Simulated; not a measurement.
Consider CdGeAs2 in the chalcopyrite structure (space group I-42d, No. 122).

```xyz
8
Lattice="-2.9711 2.9711 5.6563 2.9711 -2.9711 5.6563 2.9711 2.9711 -5.6563" Properties=species:S:1:pos:R:3 pbc="T T T"
Cd     0.0000     2.9711     2.8282
Cd     0.0000     0.0000     0.0000
Ge     2.9711     0.0000     2.8282
Ge     0.0000     0.0000     5.6563
As     1.4856     1.6356    -1.4141
As     1.4856     1.3355     4.2422
As     4.3067     1.4856     1.4141
As    -1.3355     1.4856     7.0704
```

Cartesian axes are those of the cell as printed.

Level of theory: PBEsol (PAW; 420 eV plane waves; no SOC).

Modification: the cell is stretched by 1.14 % along x with no lateral relaxation; the atoms relax in the strained cell.

Q: Predict the stress tensor and what it implies for the stiffness.

A: Stress of the strained cell less that of the base (GPa, compression positive):
```
  -1.00    0.00    0.00
   0.00   -0.52    0.00
   0.00    0.00   -0.53
```

Then −Δσ_ii/ε with ε = 0.0114 gives relaxed-ion elastic constants: C11 ≈ 87 GPa, C12 ≈ 45 GPa and C13 ≈ 47 GPa.

No phonon test of stability was made.
